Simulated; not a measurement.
Base system: SiC (space group P6_3mc, No. 186; a = 3.078 Å, c = 10.076 Å).

The change: cell and atoms relaxed at a pressure of 45 GPa.

Levels (PAW, earlier PAW set): PBEsol (420 eV, no spin-orbit coupling); PBEsol+SOC (420 eV, with spin-orbit coupling).

The geometry is relaxed with PBEsol.

| Quantity | Result |
|---|---|
| PBEsol gap character | indirect, Γ → M |
| PBEsol width of the top valence band | 2.69 eV |
| PBEsol lowest conduction level above the VBM at special points | M 2.14 eV; L 2.63 eV; H 3.15 eV; K 3.92 eV |
| PBEsol smallest direct gap | 3.30 eV |

### Question
How does going to PBEsol+SOC change the gap character, width of the top valence band, lowest conduction level above the VBM at special points and smallest direct gap?

### Answer
The gap character is still indirect, Γ → M; the width of the top valence band is nearly the same (2.69 eV against 2.70 eV); the lowest conduction level above the VBM at special points becomes M 2.13 eV; L 2.63 eV; H 3.15 eV; K 3.91 eV (PBEsol: M 2.14 eV; L 2.63 eV; H 3.15 eV; K 3.92 eV); the smallest direct gap remains 3.30 eV.

Single points use the geometry relaxed with PBEsol. Differences between runs with and without spin-orbit coupling are approximate. Load acts through the strain it causes; cell and atoms are relaxed under it. No phonon test of stability was made. No other phases were tried under pressure.
